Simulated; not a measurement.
Consider C in the diamond structure (space group Fd-3m, No. 227; a = 3.572 Å). Axes: x, y, z lie along the cube axes.

Calculations: Kohn–Sham DFT with the PBE functional, run with PAW and 420 eV plane waves, no SOC.

Base values:

```
Property                            Result
---------------------  -------------------
Volume per atom                    5.69 Å³
Valence-band top at Γ  0.00, 0.00, 0.00 eV
```

Now apply this change: biaxial strain +0.50 %, plane normal [001], relaxed out of plane (Cartesian); in-plane vectors clamped, the third vector and the atoms free.

Q: What happens to the volume per atom and valence-band top at Γ?

A: The volume per atom rises by 0.050 Å³, from 5.69 Å³ to 5.75 Å³; the valence-band top at Γ (three highest levels, from the VBM) changes from 0.00, 0.00, 0.00 eV to 0.00, -0.09, -0.09 eV.

The levels and masses belong to the bands next to the band gap. Whether these cells are dynamically stable was not tested.
